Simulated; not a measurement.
Amorphous Si24O48Ir, 73 atoms at 2.47 g/cm³, one PBE-relaxed geometry, zone centre. Methods: PBE, scalar-relativistic without spin-orbit coupling; r2SCAN, scalar-relativistic without spin-orbit coupling; HSE06, scalar-relativistic without spin-orbit coupling. Plane waves to 420 eV (r2SCAN 500 eV); exact exchange is cut at the cell's faces. In the spin-polarised cell the level spacing at the Fermi energy can part levels of unlike spin. At PBE the levels at both edges of the gap are localised (band-tail or defect states), and the nearest spread-out levels lie 5.6 eV apart at the zone centre. The PBE spacing at the Fermi energy is a value of this cell and mesh. The runs ended in different spin states: the cell's total moment is 1 μB in PBE and r2SCAN, but 3 μB in HSE06. The PBE and r2SCAN states differ too, despite their equal totals: a Si atom's moment of about 0.1 μB points against the total in PBE and along it in r2SCAN. Whether the r2SCAN and HSE06 states are the lowest was not checked.

It comes from a melt-quench run on a machine-learned potential (CHGNet), relaxed afterwards by DFT. O atoms were pushed apart under 1.9 Å during the dynamics, to hinder bonds among them. The hot cell started wider than the set density and was brought back towards it in steps. It is the lowest in DFT energy of 2 quenches. It is a model cell: composition and starting density were chosen by hand, and all elements were melted together. No dispersion term was used. Its density started from a set value of 2.47 and ended at 2.47 g/cm³. Cooling (nominally 320 K/ps over its main leg) ran many orders faster than in experiment, which tends to leave more defects and strain. A cell of this size samples the disorder only roughly. The volume was held where the preparation left it, at a PBE pressure of 1.5 GPa. Stress components on the final sampling reach 2.1 GPa.

The relaxation ran on the zone centre alone. At PBE the level spacing at the Fermi energy is 0.23 eV on a 2×2×2 Γ-centred mesh, and the spacing at the zone centre alone 0.27 eV.

### Question
What zone-centre spacing does r2SCAN give, roughly?

### Answer
0.88 eV (+0.61 eV against PBE, whose local moments are arranged differently, so the difference isn't that of functional alone).

### Question
What zone-centre spacing does HSE06 give in its 3 μB state, roughly?

### Answer
2.01 eV (+1.74 eV against PBE's 1 μB state, so the difference holds the change of spin state as well as that of functional).

The highest filled and the lowest empty state spread over these numbers of atoms (participation numbers): PBE: 2.5 and 1.9; r2SCAN: 2.5 and 1.8; HSE06: 2.3 and 1.8.
